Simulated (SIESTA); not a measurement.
SIESTA is run on Sr2Zn3As2O2 (I4/mmm, 9 atoms in the cell), and the run fails. The aim is a self-consistent single point with DFT, LDA PW92, numerical atomic orbitals TZP, PseudoDojo LDA standard norm-conserving potentials (rewritten from UPF to PSML).

Input as run:

```
# files in the folder: Sr.psml Zn.psml As.psml O.psml (PseudoDojo LDA standard)
SystemName  Sr2Zn3(AsO)2
SystemLabel siesta

NumberOfAtoms                9
NumberOfSpecies              4
%block ChemicalSpeciesLabel
  1 39 Sr
  2 30 Zn
  3 33 As
  4 8 O
%endblock ChemicalSpeciesLabel
LatticeConstant              9.923377 Ang
%block LatticeVectors
    -0.206671378    0.206671378    0.956333514
     0.206671378   -0.206671378    0.956333514
     0.206671378    0.206671378   -0.956333514
%endblock LatticeVectors
AtomicCoordinatesFormat      Ang
%block AtomicCoordinatesAndAtomicSpecies
     0.000000000   -0.000000000    7.875799134  1
     0.000000000   -0.000000000   11.104316866  1
     0.000000000    2.050878000    4.745029000  2
     2.050878000    0.000000000    4.745029000  2
     0.000000000    0.000000000    0.000000000  2
     0.000000000   -0.000000000    3.195302529  3
    -0.000000000    0.000000000   15.784813471  3
     0.000000000    2.050878000    0.000000000  4
     2.050878000    0.000000000    0.000000000  4
%endblock AtomicCoordinatesAndAtomicSpecies

XC.functional                LDA
XC.authors                   PW92
PAO.BasisSize                TZP
PAO.EnergyShift              0.005 Ry
MeshCutoff                   300 Ry
%block kgrid.MonkhorstPack
    5   0   0  0.5
    0   5   0  0.5
    0   0   5  0.5
%endblock kgrid.MonkhorstPack
OccupationFunction           FD
ElectronicTemperature        0.01 eV

MaxSCFIterations             150
SCF.Mixer.Method             Pulay
SCF.Mixer.Weight             0.1
SCF.Mixer.History            8
SCF.DM.Tolerance             1.0E-05
Diag.ParallelOverK           true
WriteForces                  true
Charge.Mulliken              end
```

Output, abridged:

```
reinit: Reading from file input.fdf

reinit: System Name: Sr2Zn3(AsO)2
reinit: System Label: siesta

Species number:   1 Atomic number:   39 Label: Sr

Vna: chval, zval:   11.00000  10.00000
You might have an extra low-lying basis orbital
Total charge in occupied basis states different from valence charge

Stopping Program from Node:    0
Stopping Program from Node:    0
```

Question: From the input and the messages shown, name the fault and mend the input.

Answer: The fault is an atomic number that does not match the species' potential; here the program stops on it instead of giving results. To fix it, correct the number. The program stopped before any SCF iteration.

The sound input it was made from differs as follows (other fixes are possible):
```diff
-  1 39 Sr
+  1 38 Sr
```

With that input, the run converged in 16 iterations: free energy E − TS -25585.4582 eV; top of the valence band (on the code's own zero) -4.40 eV; gap on the k-point mesh 0.92 eV; pressure -4.86 GPa; largest force (vector length) 0.269 eV/Å (DFT, LDA PW92, numerical atomic orbitals TZP, PseudoDojo LDA standard norm-conserving potentials (rewritten from UPF to PSML)).

On the sound input: the starting cell comes from a database of computed structures (which also holds hypothetical and non-ambient phases and stackings), without a prior relaxation at this level. Its lattice was rescaled by a random factor within 2.5 % of one. Values carry the incompleteness of an atom-centred basis. The basis of the alkali or alkaline-earth atoms may lack their empty d shell, which can raise the gap. With a pressure of about -5 GPa the cell is away from its equilibrium volume at this level. The shifted mesh does not hold Γ, so a gap read on it misses any band edge there.
